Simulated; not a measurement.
A calculation on HfSeS (P3m1, No. 156, 3 atoms in the cell; start mp-1224282) returned lattice constant a 3.711 Å, lattice parameter c 6.970 Å, cohesive energy 5.49 eV/atom.

Q: Which level of theory produced these numbers?
A) PBE
B) LDA
C) PBE-D3(BJ)
D) PBEsol

A: A, PBE

The others give: LDA 3.611 Å, 5.849 Å, 6.44 eV/atom; PBE-D3(BJ) 3.661 Å, 5.935 Å, 5.83 eV/atom; PBEsol 3.648 Å, 6.087 Å, 5.94 eV/atom.

Unless a cell is named, each level is at its own relaxed cell (LDA 22.01, PBE 27.71, PBE-D3(BJ) 22.96, PBEsol 23.38 Å³/atom).

Caveats: the relaxation could not lower the start's symmetry, so the cell can be a saddle point above a distorted one (LDA, PBE-D3(BJ), PBEsol, PBE). The program's density-functional and Hartree–Fock values are scalar-relativistic unless marked +SOC, with PAW data made under PBE.

A start named mp-… is a Materials Project structure, which need not be a measured phase.
